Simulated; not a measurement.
Start from Ti in the hcp (Mg type) structure (space group P6_3/mmc, No. 194; relaxed with 0.1 eV smearing).

```
Ti
1.0
    2.93978     0.00000     0.00000
   -1.46989     2.54593     0.00000
    0.00000     0.00000     4.65400
Ti
2
Direct
  0.33333   0.66667   0.75000
  0.66667   0.33333   0.25000
```

Level of theory: Kohn–Sham DFT with the PBE functional, run with PAW and 420 eV plane waves, no SOC.

For the base:

```
Property    Value
--------  -------
Pressure  0.0 GPa
Band gap     zero
```

Now apply this change: an isotropic linear strain of +0.76 %; the atoms relax in the strained cell.

Q: Predict the new pressure, energy relative to the base and band gap.

A: The pressure (mean of the normal stresses) goes from zero to -2.4 GPa; the energy grows by 3.1 meV/atom; the band gap remains zero.

Relaxations started from symmetric cells, and stability against distortions was not tested. All final runs are without spin polarisation.
